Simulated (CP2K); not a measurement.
A self-consistent single point of HfO2 (P2_1/c, 12 atoms in the cell) with CP2K.

Method: PBEsol, GPW, DZVP-MOLOPT-SR-GTH basis, GTH-PBE potentials (GTH_POTENTIALS) run with CP2K 2026.2.

```
HfO2
1.0
    5.09418     0.00000     0.00000
    0.00000     5.15064     0.00000
   -0.87617     0.00000     5.20295
Hf O
4 8
Cartesian
  0.78646   2.35930   3.68322
  3.43155   2.79134   1.51973
  2.99347   4.93462   4.12121
  1.22454   0.21602   1.08175
  1.42479   3.82450   5.09151
  2.79322   1.32614   0.11145
  2.35514   1.24918   2.71292
  1.86288   3.90146   2.49003
  0.04487   1.70363   1.80152
  4.17315   3.44701   3.40143
  4.61123   4.27895   0.79995
 -0.39322   0.87169   4.40300
```

Reference input (self-consistent single point, DFT PBEsol, GPW, DZVP-MOLOPT-SR-GTH basis, GTH-PBE potentials (GTH_POTENTIALS)): CUTOFF = 500 Ry; REL_CUTOFF = 50 Ry; SMEAR/METHOD = GAUSSIAN; SIGMA = 0.05 eV; KPOINTS/SCHEME = MONKHORST-PACK 3 3 3; XC_FUNCTIONAL = PBE:PBESOL; Hf/BASIS_SET = DZVP-MOLOPT-SR-GTH-q12; Hf/POTENTIAL = GTH-PBE-q12; O/BASIS_SET = DZVP-MOLOPT-SR-GTH-q6; O/POTENTIAL = GTH-PBE-q6; METHOD = GPW; EPS_DEFAULT = 1e-10. This run's input differs from it in these lines:

```diff
@@ -40,3 +40,4 @@
     &KPOINTS
-      SCHEME MONKHORST-PACK 3 3 3
+      SCHEME MONKHORST-PACK 6 6 6
+      GAMMA_CENTERED T
     &END KPOINTS
```

Output (repeated stretches shortened):

```
 SCF WAVEFUNCTION OPTIMIZATION

  Step     Update method      Time    Convergence         Total energy    Change
     1 NoMix/Diag. 0.40E+00      -     1.81168082      -326.0773765038 -3.26E+02
     2 Broy./Diag. 0.40E+00      -     0.28797682      -316.3040666891  9.77E+00
     3 Broy./Diag. 0.40E+00      -     0.06441234      -326.4858117974 -1.02E+01
     4 Broy./Diag. 0.40E+00      -     0.03951917      -326.0936892900  3.92E-01
     5 Broy./Diag. 0.40E+00      -     0.00977198      -325.2933238087  8.00E-01
     6 Broy./Diag. 0.40E+00      -     0.00335830      -325.6195476491 -3.26E-01
     7 Broy./Diag. 0.40E+00      -     0.00078848      -325.5850159072  3.45E-02
     8 Broy./Diag. 0.40E+00      -     0.00034264      -325.5952530035 -1.02E-02
     9 Broy./Diag. 0.40E+00      -     0.00013347      -325.6001512828 -4.90E-03
    10 Broy./Diag. 0.40E+00      -     0.00002705      -325.5961342388  4.02E-03
    11 Broy./Diag. 0.40E+00      -     0.00000391      -325.5964425550 -3.08E-04
    12 Broy./Diag. 0.40E+00      -     0.00000368      -325.5964754155 -3.29E-05
    13 Broy./Diag. 0.40E+00      -     0.00000052      -325.5964775280 -2.11E-06
  *** SCF run converged in    13 steps ***

  Overlap energy of the core charge distribution:               0.00000005427023
  Self energy of the core charge distribution:               -622.36429959940847
  Core Hamiltonian energy:                                    156.57609883034297
  Hartree energy:                                             192.35129373017134
  Exchange-correlation energy:                                -52.15957054335019
  Smearing free energy correction:                              0.00000000000000
  Fermi energy:                                                 0.36265196351569

  Total energy:                                              -325.59647752797412
  Total energy (extrapolated to sigma->0):                   -325.59647752797412

                     Mulliken Population Analysis

   [... lines left out ...]

 STRESS| Analytical stress tensor [bar]
 STRESS|                        x                   y                   z
 STRESS|      x       -4.01681811730E+04   3.27459143309E-03  -1.73217468543E+02
 STRESS|      y        3.27459143309E-03  -3.83186723057E+04   6.29620141197E-03
 STRESS|      z       -1.73217468543E+02   6.29620141197E-03  -4.03433760052E+04
 STRESS| 1/3 Trace                                            -3.96100764946E+04
```

The run converged in 13 iterations. Against the reference run the free energy is nearly the same (within 1 meV/atom), the pressure stays at -3.96 GPa, the largest force moves little (0.155 to 0.154 eV/Å) and the gap on the mesh goes from 4.145 to 3.988 eV.

The starting cell comes from a database of computed structures (which also holds hypothetical and non-ambient phases and stackings), without a prior relaxation at this level. Spin-orbit coupling is off. Values carry the incompleteness of an atom-centred basis. The potentials were made for another functional than the one used. With a pressure of about -4 GPa the cell is away from its equilibrium volume at this level.

Cost on one core of a shared machine: roughly 2 min.
